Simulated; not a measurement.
K2S: pressure series

Take K₂S in the anti-fluorite structure (space group Fm-3m, No. 225; a = 7.462 Å) as the base.

Cell and atoms are relaxed at each pressure.

Computed with PBE (plane waves to 420 eV, PAW, no SOC).

| variant | volume per atom | gap character |
|---|---|---|
| base | 34.62 Å³ | indirect, X → Γ |
| pressure −2 GPa | 40.31 Å³ | indirect, K → Γ |
| pressure −1 GPa | 36.87 Å³ | indirect, X → Γ |
| pressure 0.3 GPa | 34.09 Å³ | indirect, X → Γ |
| pressure 0.7 GPa | 33.42 Å³ | indirect, X → Γ |
| pressure 1.5 GPa | 32.26 Å³ | indirect, X → Γ |
| pressure 3 GPa | 30.57 Å³ | indirect, X → Γ |
| pressure 5 GPa | 28.83 Å³ | indirect, X → Γ |
| pressure 7.5 GPa | 27.19 Å³ | indirect, X → Γ |
| pressure 10 GPa | 25.91 Å³ | indirect, X → Γ |

Load acts through the strain it causes; cell and atoms are relaxed under it. No phonon test of stability was made. Competing high-pressure phases were not computed.

The program is a quantum-chemistry and plane-wave code.
